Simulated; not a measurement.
## Al, response to strain

Base system: Al in the fcc (Cu type) structure (space group Fm-3m, No. 225; a = 3.9937 Å; relaxed with 0.1 eV smearing). Axes: x, y, z lie along the cube axes.

Strains are applied to the cell and any free atomic positions relax.

Calculations: DFT with r2SCAN, PAW potentials and a 500 eV plane-wave cutoff, no SOC.

Notes on the quantities. pressure: mean of the normal stresses, compression positive; energy relative to the base: free energy F.

```csv
case,pressure,energy relative to the base,shortest interatomic distance
base,0.0 GPa,0 meV/atom,2.824 Å
tensor shear ε_xy = +1.43 %,0.1 GPa,+1.7 meV/atom,2.784 Å
tensor shear ε_xy = +1.71 %,0.1 GPa,[?],[?]
tensor shear ε_xy = +2.00 %,0.2 GPa,+3.5 meV/atom,2.767 Å
tensor shear ε_xy = +1.14 %,0.1 GPa,+1.1 meV/atom,2.792 Å
tensor shear ε_xy = +0.57 %,0.0 GPa,+0.3 meV/atom,2.808 Å
tensor shear ε_xy = +0.86 %,0.0 GPa,+0.6 meV/atom,2.800 Å
tensor shear ε_xy = +0.29 %,0.0 GPa,+0.1 meV/atom,2.816 Å
```

Complete the table.


- tensor shear ε_xy = +1.71 %, energy relative to the base: +2.5 meV/atom
- tensor shear ε_xy = +1.71 %, shortest interatomic distance: 2.776 Å

Whether these cells are dynamically stable was not tested.
